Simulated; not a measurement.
## A computed series for ZnSiP2: response to strain

The parent structure is ZnSiP$_{2}$ in the chalcopyrite structure (space group I-42d, No. 122; a = 5.3775 Å, c = 10.4661 Å). Axes: x, y, z lie along a, b, c of the conventional cell.

Strains are applied to the cell and any free atomic positions relax; under biaxial strain the out-of-plane vector relaxes too; under stress the whole cell relaxes.

Calculations: r2SCAN/PAW, no SOC.

Candidates:
(a) uniaxial strain ε_xx = +5.37 %
(b) tensor shear ε_xy = +1.74 %
(c) biaxial strain −3.56 %, plane normal [001], relaxed out of plane
(d) uniaxial stress, 8 GPa compression along z

Base values:

The band gap is 1.55 eV.

Order them by band gap, lowest first.

(d) uniaxial stress, 8 GPa compression along z (0.60 eV), (c) biaxial strain −3.56 %, plane normal [001], relaxed out of plane (1.42 eV), (b) tensor shear ε_xy = +1.74 % (1.44 eV), (a) uniaxial strain ε_xx = +5.37 % (1.50 eV)

Beyond what the load breaks, stability against distortions was not tested.
